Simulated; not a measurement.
The parent structure is YN in the rock salt structure (space group Fm-3m, No. 225).

```xyz
2
Lattice="0.0000 2.4099 2.4099 2.4099 0.0000 2.4099 2.4099 2.4099 0.0000" Properties=species:S:1:pos:R:3 pbc="T T T"
Y      0.0000     0.0000     0.0000
N      2.4099     2.4099     2.4099
```

The values are results of LDA, no spin-orbit coupling, not measurements.

Base values:

- Band gap = zero
- Smallest direct gap = 0.37 eV
- Gap character = absent

Perturbation: an isotropic linear strain of +3.00 %; the atoms relax in the strained cell.

Question: What happens to the band gap?

Answer: The band gap goes from zero to 0.18 eV.

Question: Estimate the effect on the energy relative to the base.

Answer: The energy goes up by 59 meV/atom.

Question: How does this affect the smallest direct gap?

Answer: The smallest direct gap grows by 0.23 eV to 0.60 eV.

Question: What happens to the gap character?

Answer: The gap character changes from absent to indirect, Γ → X.

Whether these cells are dynamically stable was not tested. All final runs are without spin polarisation. Gaps under 0.05 eV, about the width of the smearing, are given as zero. A zero or small gap of YN can be the functional's error rather than a property of the material.
